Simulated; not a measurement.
Start of a relaxation of SrZrO3/KNbO3 cubic perovskite (001) superlattice K4Nb3Sr4Zr5O24 on SrZrO3, with like interfaces (SrZrO3 and KNbO3 held in this type, which need not be the stable form; untilted and non-polar, as the cell's symmetry holds it, where a distortion can lie lower):

```
CELL_PARAMETERS angstrom
      4.17207     0.00000     0.00000
      0.00000     4.17207     0.00000
      0.00000     0.00000    32.72174
ATOMIC_POSITIONS crystal
  Sr 0.00000 0.00000 0.06375
  O  0.50000 0.50000 0.06375
  Zr 0.50000 0.50000 0.12750
  O  0.50000 0.00000 0.12750
  O  0.00000 0.50000 0.12750
  Sr 0.00000 0.00000 0.19125
  O  0.50000 0.50000 0.19125
  Zr 0.50000 0.50000 0.25500
  O  0.50000 0.00000 0.25500
  O  0.00000 0.50000 0.25500
  Sr 0.00000 0.00000 0.31875
  O  0.50000 0.50000 0.31875
  Zr 0.50000 0.50000 0.38250
  O  0.50000 0.00000 0.38250
  O  0.00000 0.50000 0.38250
  Sr 0.00000 0.00000 0.44626
  O  0.50000 0.50000 0.44626
  Zr 0.50000 0.50000 0.51001
  O  0.50000 0.00000 0.51001
  O  0.00000 0.50000 0.51001
  K  0.00000 0.00000 0.57233
  O  0.50000 0.50000 0.57233
  Nb 0.50000 0.50000 0.63322
  O  0.50000 0.00000 0.63322
  O  0.00000 0.50000 0.63322
  K  0.00000 0.00000 0.69411
  O  0.50000 0.50000 0.69411
  Nb 0.50000 0.50000 0.75500
  O  0.50000 0.00000 0.75500
  O  0.00000 0.50000 0.75500
  K  0.00000 0.00000 0.81589
  O  0.50000 0.50000 0.81589
  Nb 0.50000 0.50000 0.87679
  O  0.50000 0.00000 0.87679
  O  0.00000 0.50000 0.87679
  K  0.00000 0.00000 0.93768
  O  0.50000 0.50000 0.93768
  Zr 0.50000 0.50000 0.00000
  O  0.50000 0.00000 0.00000
  O  0.00000 0.50000 0.00000
```

Computed with PBE (plane waves to 420 eV, PAW). Spin–orbit coupling is left out; the runs are not spin-polarised. Its k-point mesh 9×9×1, Fermi–Dirac width 0.05 eV.

Held fixed: cell quantities a, b, angles; free forces relaxed under 0.02 eV/Å.

Q: What does it relax into, and how much energy is released?

A: The energy falls by 0.590 eV, and the end has space group P4/mmm, which the start had and the run cannot lower.

```
CELL_PARAMETERS angstrom
      4.17207     0.00000     0.00000
      0.00000     4.17207     0.00000
      0.00000     0.00000    32.89737
ATOMIC_POSITIONS crystal
  Sr 0.00000 0.00000 0.05885
  O  0.50000 0.50000 0.06505
  Zr 0.50000 0.50000 0.12747
  O  0.50000 0.00000 0.13078
  O  0.00000 0.50000 0.13078
  Sr 0.00000 0.00000 0.18930
  O  0.50000 0.50000 0.19181
  Zr 0.50000 0.50000 0.25500
  O  0.50000 0.00000 0.25500
  O  0.00000 0.50000 0.25500
  Sr 0.00000 0.00000 0.32070
  O  0.50000 0.50000 0.31819
  Zr 0.50000 0.50000 0.38253
  O  0.50000 0.00000 0.37922
  O  0.00000 0.50000 0.37922
  Sr 0.00000 0.00000 0.45116
  O  0.50000 0.50000 0.44496
  Zr 0.50000 0.50000 0.50949
  O  0.50000 0.00000 0.50392
  O  0.00000 0.50000 0.50392
  K  0.00000 0.00000 0.57332
  O  0.50000 0.50000 0.57457
  Nb 0.50000 0.50000 0.63309
  O  0.50000 0.00000 0.63424
  O  0.00000 0.50000 0.63424
  K  0.00000 0.00000 0.69444
  O  0.50000 0.50000 0.69497
  Nb 0.50000 0.50000 0.75500
  O  0.50000 0.00000 0.75500
  O  0.00000 0.50000 0.75500
  K  0.00000 0.00000 0.81557
  O  0.50000 0.50000 0.81503
  Nb 0.50000 0.50000 0.87692
  O  0.50000 0.00000 0.87577
  O  0.00000 0.50000 0.87577
  K  0.00000 0.00000 0.93668
  O  0.50000 0.50000 0.93543
  Zr 0.50000 0.50000 0.00052
  O  0.50000 0.00000 0.00608
  O  0.00000 0.50000 0.00608
```
